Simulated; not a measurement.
## How the enthalpy of formation of CsCl-type BaTe (model structure) moves with the method

No measured value is used here. Values are static-lattice 0 K energies relative to bcc Ba and trigonal Te.

```json
[
 {"level (code)": "LDA", "value (eV/atom)": "-1.706"},
 {"level (code)": "PBE", "value (eV/atom)": "-1.657"},
 {"level (code)": "PBEsol", "value (eV/atom)": "-1.674"},
 {"level (code)": "PBE-D3(BJ)", "value (eV/atom)": "-1.699"},
 {"level (code)": "PBE-D4", "value (eV/atom)": "-1.652"},
 {"level (code)": "rVV10", "value (eV/atom)": "…"},
 {"level (code)": "r²SCAN", "value (eV/atom)": "…"},
 {"level (code)": "HSE06", "value (eV/atom)": "…"},
 {"level (code)": "PBE0", "value (eV/atom)": "-1.923"}
]
```

Q: Some entries are withheld; supply them.

A: 
- rVV10, value (eV/atom): -1.682
- r²SCAN, value (eV/atom): -1.952
- HSE06, value (eV/atom): -1.880

Density-functional levels without +SOC have no spin–orbit coupling, which shifts binding energies of heavy elements. HSE06, PBE0: hybrids on metals are sensitive to the k mesh and can open a false gap. Values are at the level's own equilibrium cell; PBE0 at the r²SCAN cell. For PBE-D4, an interatomic distance lies near a switch of the dispersion term, which can move the relaxed cell. The program's density-functional and Hartree–Fock values are scalar-relativistic unless marked +SOC, with PAW data made under PBE.

A model structure was made by putting elements into a prototype or built by hand; it is no filed structure, need not be a known phase, and can be a saddle point held by its symmetry.
